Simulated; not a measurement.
Base system: LiBr in the rock salt structure (space group Fm-3m, No. 225; a = 5.5111 Å). Axes: x, y, z lie along the cube axes.

Calculations: Kohn–Sham DFT with the PBE functional, run with PAW and 420 eV plane waves, spin-orbit coupling left out.

Before the change:

| Quantity | Value |
|---|---|
| Valley order | Γ 4.91 eV; L along ⟨111⟩ 5.62 eV; X along ⟨100⟩ 6.23 eV |

Now apply this change: the symmetric strain tensor [0.0139 -0.0010 0.0076; -0.0010 -0.0157 0.0071; 0.0076 0.0071 -0.0057]; the atoms relax in the strained cell.

Problem. What happens to the valence-band top at Γ, stress and valley order?

Solution. The valence-band top at Γ (three highest levels, from the VBM) is 0.00, -0.08, -0.16 eV; the stress (xx, yy, zz, yz, xz, xy; compression positive) comes out as (-0.17, 0.59, 0.31, -0.30, -0.28, 0.03) GPa; the valley order (the lowest conduction-band minima on the path, energy above the VBM, named in the base's zone) becomes Γ 4.87 eV; L along [11-1] 5.49 eV; L along [1-1-1] 5.54 eV; L along [1-11] 5.56 eV (base: Γ 4.91 eV; L along ⟨111⟩ 5.62 eV; X along ⟨100⟩ 6.23 eV).

The levels and masses belong to the bands next to the band gap. Stability against distortions was not tested.
